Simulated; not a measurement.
AgI, response to strain

Consider AgI in the wurtzite structure (space group P6_3mc, No. 186).

```
AgI
1.0
    4.56034     0.00000     0.00000
   -2.28017     3.94937     0.00000
    0.00000     0.00000     7.45062
Ag I
2 2
Cartesian
  2.28017   1.31646   0.00127
  0.00000   2.63291   3.72658
  2.28017   1.31646   4.65686
  0.00000   2.63291   0.93155
```

Cartesian axes are those of the cell as printed.

Strains are applied to the cell and any free atomic positions relax; under biaxial strain the out-of-plane vector relaxes too.

Calculations: PBEsol/PAW, without spin-orbit coupling, earlier PAW set.

```csv
case,band gap,electron mass,width of the top valence band,shortest interatomic distance
base,1.23 eV,"0.15 mₑ along c, 0.16 mₑ across (at Γ)",1.47 eV,279.2 pm
"biaxial strain −3.74 %, plane normal [001], relaxed out of plane",1.13 eV,"0.12 mₑ out of plane, 0.17 mₑ in plane (at Γ)",1.54 eV,274.9 pm
"biaxial strain −1.53 %, plane normal [001], relaxed out of plane",1.20 eV,"0.14 mₑ out of plane, 0.16 mₑ in plane (at Γ)",1.49 eV,277.6 pm
"biaxial strain −0.27 %, plane normal [001], relaxed out of plane",1.22 eV,"0.15 mₑ out of plane, 0.16 mₑ in plane (at Γ)",1.48 eV,279.1 pm
"biaxial strain +0.44 %, plane normal [001], relaxed out of plane",1.24 eV,0.15 mₑ (at Γ),1.44 eV,(withheld)
uniaxial strain ε_yy = +4.02 %,1.21 eV,"0.16 mₑ along x, 0.15 mₑ along y, 0.16 mₑ along z (at Γ)",–,283.0 pm
uniaxial strain ε_zz = +5.88 %,1.18 eV,"0.14 mₑ along z, 0.17 mₑ across (at Γ)",(withheld),284.9 pm
```

### Question
What belongs in the blanks?

### Answer

- biaxial strain +0.44 %, plane normal [001], relaxed out of plane, shortest interatomic distance: 279.6 pm
- uniaxial strain ε_zz = +5.88 %, width of the top valence band: 1.35 eV

Spin-orbit coupling, missing from the scalar runs, can matter with I. Effective masses come from finite differences of ±0.01 Å⁻¹. No phonon test of stability was made.
